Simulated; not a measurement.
Results of PBEsol (PAW) for AlB2-type AlB2.

Numerical settings: plane-wave cutoff 520 eV, 24×24×20 k mesh (along the axes of the cell as run), Fermi–Dirac smearing of the program's default width, scalar-relativistic PAW data made under PBE.

Computed at the level's own relaxed cell.

```
CELL_PARAMETERS angstrom
      2.99798     0.00000     0.00000
     -1.49899     2.59633     0.00000
      0.00000     0.00000     3.26357
ATOMIC_POSITIONS crystal
  Al 0.00000 0.00000 0.00000
  B  0.66667 0.33333 0.50000
  B  0.33333 0.66667 0.50000
```

Q: Give the elastic tensor (Voigt notation, GPa, ions relaxed, in the Cartesian axes of the cell as printed).

A: 
```
  567.3    99.7     7.2     0.0     0.0     0.0
   99.7   567.3     7.2     0.0     0.0     0.0
    7.2     7.2   396.5     0.0     0.0     0.0
    0.0     0.0     0.0    43.5     0.0     0.0
    0.0     0.0     0.0     0.0    43.5     0.0
    0.0     0.0     0.0     0.0     0.0   233.8
```

The computed numbers hold no vibrational or temperature effects.
